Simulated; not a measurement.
The parent structure is VO$_{2}$ (space group I4/mmm, No. 139; ferromagnetic; a cell from a computed database, its experimental status unchecked).

```
CELL_PARAMETERS angstrom
     -4.16966     4.16966     1.88292
      4.16966    -4.16966     1.88292
      4.16966     4.16966    -1.88292
ATOMIC_POSITIONS crystal
  V  0.70351 0.00000 0.70351
  V  0.29649 0.00000 0.29649
  V  0.00000 0.29649 0.29649
  V  0.00000 0.70351 0.70351
  O  0.84635 0.50000 0.34635
  O  0.15365 0.50000 0.65365
  O  0.50000 0.15365 0.65365
  O  0.50000 0.84635 0.34635
  O  0.15748 0.84252 0.00000
  O  0.84252 0.15748 0.00000
  O  0.84252 0.84252 0.68503
  O  0.15748 0.15748 0.31497
```

Method: PBEsol, no spin-orbit coupling.

Base values:

The c/a ratio is 0.452 and the lattice parameter a is 8.339 Å.

Modification: a hydrostatic pressure of 10 GPa.

Task: Predict the new c/a ratio and lattice parameter a.

Result: The c/a ratio increases by 0.0047 (0.452 → 0.456); the lattice parameter a decreases by 0.1548 Å to 8.185 Å.

The magnetic state is the one reached from the starting moments; the real material's order can differ, and small cells can't hold many antiferromagnetic ones. Load acts through the strain it causes; cell and atoms are relaxed under it. Whether these cells are dynamically stable was not tested. Competing high-pressure phases were not computed. No Hubbard U is applied, and correlation can decide whether such a compound is a metal.
